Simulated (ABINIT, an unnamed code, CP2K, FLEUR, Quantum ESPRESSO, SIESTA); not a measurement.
**ScCuO2 (P6_3/mmc, 8 atoms in the cell) computed with different codes at matched settings**

Self-consistent single point.

```
ScCuO2
1.0
    3.22138     0.00000     0.00000
   -1.61069     2.78980     0.00000
    0.00000     0.00000    11.38010
Sc Cu O
2 2 4
Direct
  0.00000   0.00000   0.00000
  0.00000   0.00000   0.50000
  0.66667   0.33333   0.75000
  0.33333   0.66667   0.25000
  0.33333   0.66667   0.41034
  0.66667   0.33333   0.58966
  0.66667   0.33333   0.91034
  0.33333   0.66667   0.08966
```

All programs got the same cell, k-point mesh and kind of occupations (in the unnamed code's words: kpoints.mp_grid.grid = 11 11 3; scf.occupations.method = fermi_dirac; scf.occupations.width = 0.05 eV); potentials, basis and cutoffs are each program's usual ones.

| code | model | pressure (GPa) | largest force (eV/Å) | gap on the mesh (eV) | k-points | cutoff |
|---|---|---|---|---|---|---|
| Quantum ESPRESSO | LDA (PZ), GBRV 1.5 ultrasoft (LDA) pseudopotentials | -7.96 | 0.007 | 2.338 | 32 | 50 Ry |
| CP2K | LDA (Pade form), GPW, DZVP-MOLOPT-SR-GTH basis, GTH-PADE potentials (GTH_POTENTIALS) | -6.78 | 0.253 | 2.337 | 182 | grid 600 Ry |
| unnamed code | LDA (PW92), PAW files made with PBE | -8.55 | 0.078 | 2.372 | 32 | 420 eV |
| SIESTA | LDA PW92, numerical atomic orbitals DZP, PseudoDojo LDA standard norm-conserving potentials (rewritten from UPF to PSML) | -9.34 | 0.303 | 2.401 | 182 | grid 400 Ry |
| FLEUR | LDA (Perdew-Zunger), all-electron FLAPW (FLEUR), scalar-relativistic valence | – | – | 2.364 | 32 | Kmax 4.7 1/bohr |
| ABINIT | LDA (PW92), PAW (JTH v2.0 LDA PAW) | -8.18 | 0.039 | 2.361 | 32 | 30 Ha |

A dash marks a value that a program does not give, or that is left out as unsure.

Gaps are read on the mesh.

The spread over the programs that give each value: pressure within 2.56 GPa; largest force within 0.296 eV/Å; gap on the mesh within 0.064 eV.

The starting cell comes from a database of computed structures (which also holds hypothetical and non-ambient phases and stackings), without a prior relaxation at this level. On the unnamed code's run: In the base run, with a pressure of about -8 GPa the cell is away from its equilibrium volume at this level.

Task: Why do the programs differ, and what cannot be compared?

Result: Differences of this kind can come from the potentials, where these differ, and from what each basis and cutoff leave unconverged. The valence holds different numbers of electrons (Quantum ESPRESSO 84, CP2K 68, the unnamed code 84, SIESTA 84, FLEUR 68, ABINIT 84). The zero of total energies and Fermi levels follows the potentials and each program's conventions, so they are not compared here. CP2K and SIESTA use small atom-centred bases, whose incompleteness enters pressures, forces and empty levels differently from a plane-wave cutoff. FLEUR treats all electrons, but the usual bases taken here (sphere radii, linearisation, local orbitals, empty states) were not tested for convergence, so the values are no reference for the others. The unnamed code's pressure is given at a fixed set of plane waves, as the other plane-wave codes print theirs; with its correction for the finite basis it is -8.13 GPa (the shift of 0.42 GPa shows how far the cutoff is from converged). The same LDA comes in different parametrisations, which differ slightly. The programs reduce the same mesh by symmetry to different extents, which changes the work and not the result. In the pressure, CP2K (by 1.40) and SIESTA (by 1.16) lie more than 1 GPa from the median of the plane-wave programs. In the force vectors, CP2K (by 0.292) and SIESTA (by 0.342) lie more than 0.08 eV/Å from the median of the plane-wave programs.

Left out of this page: GPAW (failed or unconverged).

Keys are those of the unnamed code.
